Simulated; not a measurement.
Gap of rock salt GaN, (110) cell, strained to NbN (GaN held in this type, which need not be the stable form; held in plane at the lattice of NbN) (the substrate's cell is 0.2 % off cubic on its mesh, so the two in-plane strains differ), on one geometry relaxed at PBE.

Levels used, each named beside its values: PBE (plane waves to 420 eV, PAW); r2SCAN (plane waves to 500 eV, PAW); HSE06 (plane waves to 420 eV, PAW). Geometries and values that name no level are of the first. Spin–orbit coupling is left out; PBE gaps are too small against experiment. Its k-point mesh 10×7×11, Fermi–Dirac width 0.01 eV. HSE06 ran on meshes of its own (6×5×7); its edges and gaps are taken over the mesh and over extra points off it, mostly where PBE has its edges.

| level | gap (eV) |
|---|---|
| PBE | 0.00 |
| r2SCAN | … |
| HSE06 | 0.94 |

### Question
What belongs in the gaps?

### Answer

- r2SCAN, gap (eV): 0.26
